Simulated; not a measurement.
Consider ZrN in the rock salt structure (space group Fm-3m, No. 225; a = 4.586 Å).

All numbers come from DFT with r2SCAN, PAW potentials and a 500 eV plane-wave cutoff, no SOC.

Base values:

| Property | Result |
|---|---|
| Lattice parameter a | 4.586 Å |

It is then changed as follows: a hydrostatic pressure of 3 GPa.

### Question
Predict the new lattice parameter a.

### Answer
The lattice parameter a drops by 0.017 Å (4.586 Å → 4.569 Å).

Load acts through the strain it causes; cell and atoms are relaxed under it. No phonon test of stability was made. The final runs are not spin-polarised. An odd electron count without spin: ZrN.
